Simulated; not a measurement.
A 53-atom cell of Mo vacancy + Pt on the Mo site in bcc Mo, charge 0, off equilibrium (a step of a relaxation). Level of theory: PBE, PAW (plane waves to 420 eV). 4×4×4 shifted k-points, no spin polarisation. The relaxation began from host sites, and this step overshot: its energy is higher than at the start. No random moves were made, so the site's symmetry is held.

```
53
Lattice="9.482 0.000 0.000 0.000 9.482 0.000 0.000 0.000 9.482" Properties=species:S:1:pos:R:3 pbc="T T T"
Pt     1.492     1.492     1.492
Mo    -0.092    -0.092     3.193
Mo     1.563     1.563     4.674
Mo     0.001     0.001     6.386
Mo     1.526     1.526     8.027
Mo    -0.092     3.193    -0.092
Mo     1.563     4.674     1.563
Mo    -0.101     3.205     3.205
Mo     1.545     4.742     4.742
Mo     0.007     3.133     6.344
Mo     1.556     4.750     7.918
Mo     0.001     6.386     0.001
Mo     1.526     8.027     1.526
Mo     0.007     6.344     3.133
Mo     1.556     7.918     4.750
Mo     0.008     6.350     6.350
Mo     1.557     7.947     7.947
Mo     3.193    -0.092    -0.092
Mo     4.674     1.563     1.563
Mo     3.205    -0.101     3.205
Mo     4.742     1.545     4.742
Mo     3.133     0.007     6.344
Mo     4.750     1.556     7.918
Mo     3.205     3.205    -0.101
Mo     4.742     4.742     1.545
Mo     3.199     3.199     3.199
Mo     4.766     4.766     4.766
Mo     3.128     3.128     6.361
Mo     4.781     4.781     7.899
Mo     3.133     6.344     0.007
Mo     4.750     7.918     1.556
Mo     3.128     6.361     3.128
Mo     4.781     7.899     4.781
Mo     3.128     6.339     6.339
Mo     4.766     7.887     7.887
Mo     6.386     0.001     0.001
Mo     8.027     1.526     1.526
Mo     6.344     0.007     3.133
Mo     7.918     1.556     4.750
Mo     6.350     0.008     6.350
Mo     7.947     1.557     7.947
Mo     6.344     3.133     0.007
Mo     7.918     4.750     1.556
Mo     6.361     3.128     3.128
Mo     7.899     4.781     4.781
Mo     6.339     3.128     6.339
Mo     7.887     4.766     7.887
Mo     6.350     6.350     0.008
Mo     7.947     7.947     1.557
Mo     6.339     6.339     3.128
Mo     7.887     7.887     4.766
Mo     6.351     6.351     6.351
Mo     7.937     7.937     7.937
```

Question: Which atoms (counted from 1) feel the largest forces, and how much energy is released from this step to the end of the relaxation?

Answer: 
| atom | Fx | Fy | Fz | size (eV/Å) |
|---|---|---|---|---|
| Mo2 | 0.93 | 0.93 | -0.10 | 1.33 |
| Mo6 | 0.93 | -0.10 | 0.93 | 1.33 |
| Mo18 | -0.10 | 0.93 | 0.93 | 1.33 |
| Mo8 | 1.14 | -0.47 | -0.47 | 1.32 |
| Mo20 | -0.47 | 1.14 | -0.47 | 1.32 |
| Mo24 | -0.47 | -0.47 | 1.14 | 1.32 |
From this step to the end, the energy falls by 0.84 eV. Counted from the host sites, the relaxation releases only 0.23 eV.
